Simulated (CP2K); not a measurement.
Band structure of a sheet of CdI2 (3 atoms in the cell).

```xyz
3
Lattice="4.2400 0.0000 0.0000 -2.1200 3.6719 0.0000 0.0000 0.0000 17.4474" Properties=species:S:1:pos:R:3 pbc="T T T"
Cd     0.0240    -0.0394     8.7683
I     -0.0015     2.4497    10.3331
I      2.0975     1.2616     7.0697
```

Computed with PBE, GPW, DZVP-MOLOPT-SR-GTH basis, GTH-PBE potentials (GTH_POTENTIALS) in CP2K 2026.2.

Settings: CUTOFF = 500 Ry; REL_CUTOFF = 50 Ry; SMEAR/METHOD = FERMI_DIRAC; ELECTRONIC_TEMPERATURE = 1160.45 K; KPOINTS/SCHEME = MONKHORST-PACK 6 6 1; GAMMA_CENTERED = T; XC_FUNCTIONAL = PBE; Cd/BASIS_SET = DZVP-MOLOPT-SR-GTH-q12; Cd/POTENTIAL = GTH-PBE-q12; I/BASIS_SET = DZVP-MOLOPT-SR-GTH-q7; I/POTENTIAL = GTH-PBE-q7; METHOD = GPW; EPS_DEFAULT = 1e-11; EXTRAPOLATION = USE_GUESS.

The starting cell was generated: these elements placed on a structure prototype, without a prior relaxation; it need not be a known phase or ordering of this composition. Its atoms were displaced at random. Spin-orbit coupling is off. Values carry the incompleteness of an atom-centred basis.

Question: Predict the gap along the standard path and the places of the band edges.

Answer: The gap along the path is 2.69 eV, from Γ to M; the smallest direct gap on it is 2.90 eV.

Levels in eV from the top of the valence band on the SCF mesh, bands 10 to 14:
```tsv
point	10	11	12	13	14
Γ	-0.50	-0.50	-0.05	0.00	3.18
M	-1.62	-1.54	-0.42	-0.21	2.69
K	-2.44	-2.12	-0.60	-0.50	3.55
```

Higher empty bands are left out: an atom-centred basis made for the valence describes them poorly.
